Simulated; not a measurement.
The parent structure is FeNi₃ in the Cu3Au type structure (space group Pm-3m, No. 221; ferromagnetic; relaxed with 0.1 eV smearing).

```xyz
4
Lattice="3.5449 0.0000 0.0000 0.0000 3.5449 0.0000 0.0000 0.0000 3.5449" Properties=species:S:1:pos:R:3 pbc="T T T"
Ni     0.0000     1.7725     1.7725
Ni     1.7725     1.7725     0.0000
Ni     1.7725     0.0000     1.7725
Fe     0.0000     0.0000     0.0000
```

Cartesian axes are those of the cell as printed.

Computed with DFT with PBE, PAW potentials and a 420 eV plane-wave cutoff, without spin-orbit coupling.

The change: the cell is compressed by 1.00 % along x with no lateral relaxation, atoms relaxed at fixed cell.

Problem. Predict the stress tensor and what it implies for the stiffness.

Solution. Stress of the strained cell less that of the base (GPa, compression positive):
```
    2.8     0.0     0.0
    0.0     1.6     0.0
    0.0     0.0     1.6
```

Then −Δσ_ii/ε with ε = -0.0100 gives relaxed-ion elastic constants: C11 ≈ 283 GPa, C12 ≈ 160 GPa and C13 ≈ 160 GPa.

Other magnetic orders, which the real material may have, were not ruled out. No phonon test of stability was made.
